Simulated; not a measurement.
Mo with two functionals, uniaxial strain ε_xx = −4.09 %

Start from Mo in the bcc (W type) structure (space group Im-3m, No. 229; a = 3.1612 Å; relaxed with 0.1 eV smearing). Axes: x, y, z lie along the cube axes.

(Cell as relaxed with PBE.)

Levels (PAW, earlier PAW set): PBE (420 eV, no spin-orbit coupling); r2SCAN (500 eV, spin-orbit coupling left out).

Each level relaxes its own structure.

| base | PBE | r2SCAN |
|---|---|---|
| volume per atom | 15.79 Å³ | 15.65 Å³ |
| lattice parameter a | 3.161 Å | 3.151 Å |
| band gap | zero | zero |

The change: the cell is compressed by 4.09 % along x with no lateral relaxation; the atoms relax in the strained cell.

```csv
quantity,PBE,r2SCAN
"stress (xx, yy, zz, yz, xz, xy; compression positive)","(21.3, 7.4, 7.4, 0.0, 0.0, 0.0) GPa","(22.8, 7.6, 7.6, 0.0, 0.0, 0.0) GPa"
energy relative to the base (free energy F),+41 meV/atom,+44 meV/atom
shortest interatomic distance,2.701 Å,2.692 Å
```

PBE's energy relative to the base lies 2.4 meV/atom below r2SCAN's; PBE's shortest interatomic distance lies 0.0085 Å above r2SCAN's (0.3 %). Neither level is exact; r2SCAN is the comparison here, not a measurement.

No phonon test of stability was made. All final runs are without spin polarisation.
